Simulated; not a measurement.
Start from GaS in the beta-GaS type structure (space group P6_3/mmc, No. 194; a = 3.579 Å, c = 15.565 Å; layered, stacked along the Cartesian z axis). Axes: x lies along a and z along c of the hexagonal cell.

Computed with r2SCAN+rVV10 (PAW, no spin-orbit coupling).

Base values:

- Smallest direct gap: 2.24 eV
- Valence-band top at Γ: 0.00, -1.39, -1.50 eV

The change: uniaxial strain ε_zz = −0.98 %, all other strain components held at zero, atoms relaxed at fixed cell.

Task: What happens to the hole mass, smallest direct gap and valence-band top at Γ?

Result: The hole mass amounts to 0.17 mₑ along z, 2.7 mₑ across (at Γ); the smallest direct gap shrinks by 0.05 eV (2.24 eV → 2.19 eV); the valence-band top at Γ (three highest levels, from the VBM) goes from 0.00, -1.39, -1.50 eV to 0.00, -1.47, -1.56 eV.

Effective masses come from finite differences of ±0.01 Å⁻¹. No phonon test of stability was made.
